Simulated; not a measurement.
Take CaO in the rock salt structure (space group Fm-3m, No. 225; a = 4.767 Å) as the base. Axes: x, y, z lie along the cube axes.

All numbers come from DFT with PBEsol, PAW potentials and a 420 eV plane-wave cutoff, no spin-orbit coupling.

Now apply this change: compressive biaxial strain of 0.83 % in the plane normal to [111], as in epitaxy on a mismatched substrate; the out-of-plane cell vector and the atoms relax.

Problem. What does the calculation give for the energy relative to the base after the change?

Solution. The energy goes up by 1.4 meV/atom.

Problem. How does this affect the out-of-plane strain?

Solution. The out-of-plane strain comes out as +0.48 %.

No phonon test of stability was made.
